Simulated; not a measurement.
The reference is CuI in the zinc blende structure (space group F-43m, No. 216; a = 5.939 Å).

One thing is altered: cell and atoms relaxed at a pressure of 30 GPa.

Levels (PAW): PBEsol (420 eV, spin-orbit coupling left out); HSE06+SOC (420 eV, spin-orbit coupling included).

The geometry is relaxed with PBEsol.

| Item | Value |
|---|---|
| PBEsol band gap | 1.75 eV |
| PBEsol valence-band top at Γ | 0.00, 0.00, 0.00 eV |

Question: What does HSE06+SOC give at this geometry for the band gap and valence-band top at Γ?

Answer: The band gap goes up by 0.72 eV, from 1.75 eV to 2.47 eV; the valence-band top at Γ (three highest Kramers pairs, from the VBM) becomes 0.00, 0.00, -0.87 eV (PBEsol: 0.00, 0.00, 0.00 eV). The threefold valence maximum splits by Δso ≈ 0.87 eV.

Single points use the geometry relaxed with PBEsol. The hybrid gap comes from the SCF mesh plus the semilocal run's edge points and a few special points and is an upper bound. The spin-orbit shifts are approximate. With I present, leaving out spin-orbit coupling can change the band edges. Load acts through the strain it causes; cell and atoms are relaxed under it. No phonon test of stability was made. Tetrahedral semiconductors of this kind turn to denser phases somewhere between about 1 and 50 GPa; those were not computed, so compressed cells here can lie past the real transition. The runs without spin-orbit coupling are not spin-polarised.
